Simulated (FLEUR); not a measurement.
FLEUR run on SrSbPt (P-6m2, 3 atoms in the cell): self-consistent single point.

Level of theory: LDA (Vosko-Wilk-Nusair), all-electron FLAPW (FLEUR), scalar-relativistic valence with spin-orbit coupling in second variation run with FLEUR.

```
CELL_PARAMETERS angstrom
      4.50717     0.00000     0.00000
     -2.25359     3.90332     0.00000
      0.00000     0.00000     4.63998
ATOMIC_POSITIONS crystal
  Sr 0.00000 0.00000 0.00000
  Sb 0.66667 0.33333 0.50000
  Pt 0.33333 0.66667 0.50000
```

Reference input (self-consistent single point, DFT, LDA (Vosko-Wilk-Nusair), all-electron FLAPW (FLEUR), scalar-relativistic valence): Kmax = 4.4 1/bohr; GmaxXC = 17.6 1/bohr; xcFunctional = vwn; jspins = 1; l_soc = F; mode = gauss; fermiSmearingEnergy = 0.00367493 Htr; mesh (inpgen div1-3) = 6 6 5; inpgen gamma flag = true; Gmax = 17.6 1/bohr; numbands = 0; maxIterBroyd = 15. This run's input differs from it in these lines:

```diff
@@ -17,2 +17,3 @@
 &kpt div1=6 div2=6 div3=5 gamma=t /
+&soc 0.0 0.0 /
 &end /
@@ -30,5 +31,5 @@
       <magnetism jspins="1"/>
-      <soc l_soc="F" theta="0.0" phi="0.0" spav="F"/>
+      <soc l_soc="T" theta="0.0" phi="0.0" spav="F"/>
       <expertModes spex="0" secvar="F"/>
-      <geometryOptimization l_f="T" forcealpha="1.0" forcemix="BFGS" epsdisp="0.00001" epsforce="0.00001"/>
+      <geometryOptimization l_f="F" forcealpha="1.0" forcemix="BFGS" epsdisp="0.00001" epsforce="0.00001"/>
       <ldaU l_linMix="F" mixParam="0.05" spinf="1.0"/>
```

Output (repeated stretches shortened):

```
 Iteration:     1   Distance:       8.03050493 me/bohr^3
 Iteration:     2   Distance:       7.12789712 me/bohr^3
 Iteration:     3   Distance:       3.54605700 me/bohr^3
 Iteration:     4   Distance:       1.41809419 me/bohr^3
 Iteration:     5   Distance:       1.14184467 me/bohr^3
   [... 11 lines left out ...]
 Iteration:    17   Distance:       0.00007269 me/bohr^3
 Iteration:    18   Distance:       0.00002783 me/bohr^3
 Iteration:    19   Distance:       0.00001167 me/bohr^3
 Iteration:    20   Distance:       0.00000725 me/bohr^3
 Run finished successfully
 Stop message:
   all done

[file out, last iteration]
             iter=     20
[...]
          total density-effective poten   -4.8310490795E+04
          total charge density-energy d   -6.1381560619E+02
 Updated energy parameters for spin:           1
[...]
 fermi energy and band-weighting factors:
   [... 13 lines left out ...]

[...]
FERMIE:
          first approx. to ef    (T=0)  :   0.304044 htr   (energy of the highest occ. eigenvalue)
          number of occ. states  (T=0)  :       1711
          first approx. to seigv (T=0)  : -35.922440 htr
          sum of weights of occ. states :  41.005556
          sum of semicore charge        :   0.000000 e
          fermi energy=   0.30377 har   work function=  -8.26611 ev
          number of valence electrons=  82.00000
   [... lines left out ...]
   [... 5 lines left out ...]
     k-point=   20
   [... 5 lines left out ...]
     k-point=   21
   [... 5 lines left out ...]
     k-point=   22
   [... 5 lines left out ...]
     k-point=   23
   [... 5 lines left out ...]
     k-point=   24
   [... 5 lines left out ...]
     k-point=   25
   [... 5 lines left out ...]
     k-point=   26
   [... 5 lines left out ...]
     k-point=   27
   [... 5 lines left out ...]
     k-point=   28
```

The run converged in 20 iterations. 

The starting cell comes from a database of computed structures (which also holds hypothetical and non-ambient phases and stackings), without a prior relaxation at this level. Values depend on the basis (sphere radii, cutoffs, local orbitals), which need not be converged.

Cost on one core of a shared machine: roughly 5 min.
